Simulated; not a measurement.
Band offsets of InP less GaAs at a (001) junction, both in the zinc blende type on the lattice of GaAs, left-anion interfaces, from a 6/6 superlattice relaxed at PBE. Every level ran on that geometry; hybrids on coarser meshes.

Levels used, each named beside its values: PBE (plane waves to 420 eV, PAW); HSE06 (plane waves to 420 eV, PAW); HSE06 with spin-orbit coupling (plane waves to 420 eV, PAW). Geometries and values that name no level are of the first. Values not marked SOC have no spin–orbit coupling; PBE gaps are too small against experiment. Its k-point mesh 8×8×1, Fermi–Dirac width 0.01 eV. HSE06 ran on meshes of its own (5×5×4, 5×5×3, 4×4×1, 4×4×3); its edges and gaps are taken over the mesh and over extra points off it, mostly where PBE has its edges.

| level | valence offset (eV) | conduction offset (eV) | alignment |
|---|---|---|---|
| PBE | -0.13 | +0.20 | type I |
| HSE06 edges, PBE line-up | [?] | [?] | [?] |
| HSE06 | [?] | [?] | – |
| HSE06+SOC | [?] | [?] | [?] |

Task: Some entries are withheld; supply them.

Result: 
- HSE06 edges, PBE line-up, valence offset (eV): -0.15
- HSE06 edges, PBE line-up, conduction offset (eV): +0.11
- HSE06 edges, PBE line-up, alignment: type I
- HSE06, valence offset (eV): -0.19
- HSE06, conduction offset (eV): +0.07
- HSE06+SOC, valence offset (eV): -0.27
- HSE06+SOC, conduction offset (eV): +0.08
- HSE06+SOC, alignment: type I

Against the last row, PBE's valence offset differs by +0.14 eV and its conduction offset by +0.12 eV (PBE less that row).
